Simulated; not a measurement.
## (Ni,Pt)Ge: NiPt3Ge4

A 16-atom cell of (Ni,Pt)Ge started in the MnP type structure, site fractions Ni 0.250, Pt 0.750, short-range order 0.00 among the nearest mixed sites of the first mixed sublattice (0 is random, a negative value favours unlike neighbours), space group P-1 at the end, its axis ratios having moved away from those of both end members, close to those of the undistorted NiAs type.

The mixing enthalpy is taken against the end members in the MnP type type (which need not be the stable form of every end member), relaxed in the same kind of cell and on the same mesh. The end members kept the MnP distortion and the alloy largely lost it, so the mixing enthalpy and the departure from Vegard's line include this change of structure, not mixing alone.

Calculation: PBE (plane waves to 420 eV, PAW). Spin–orbit coupling is left out; the runs are not spin-polarised. Its k-point mesh 6×6×6, Fermi–Dirac width 0.05 eV.

* **volume per atom**: 16.67 Å³
* **Ge–Pt bonds (within 1.22 times the sum of covalent radii)**: 2.601 Å on average, from 2.538 to 2.691 (36)
* **Ge–Ni bonds (within 1.22 times the sum of covalent radii)**: 2.504 Å on average, from 2.449 to 2.593 (12)
* **mixing enthalpy per site of the mixed sublattice**: 51 meV
* **departure of the mean lattice parameter from Vegard's line**: +1.3 %

```
CELL_PARAMETERS angstrom
     -5.30012     3.79300    -0.02889
      5.33230     3.83825    -0.00096
     -0.03167    -3.79096    -6.56003
ATOMIC_POSITIONS crystal
  Ge 0.69983 0.47129 0.41411
  Ge 0.17757 0.97790 0.42003
  Ge 0.82243 0.02210 0.57997
  Ge 0.30017 0.52871 0.58589
  Ge 0.70155 0.45374 0.92152
  Ge 0.22354 0.94372 0.91184
  Ge 0.77646 0.05628 0.08816
  Ge 0.29845 0.54626 0.07848
  Pt 0.50935 0.99907 0.27510
  Pt 0.00864 0.52346 0.26191
  Pt 0.99136 0.47654 0.73809
  Pt 0.49065 0.00093 0.72490
  Pt 0.76097 0.75961 0.77136
  Ni 0.25959 0.25702 0.76505
  Ni 0.74041 0.74298 0.23495
  Pt 0.23903 0.24039 0.22864
```
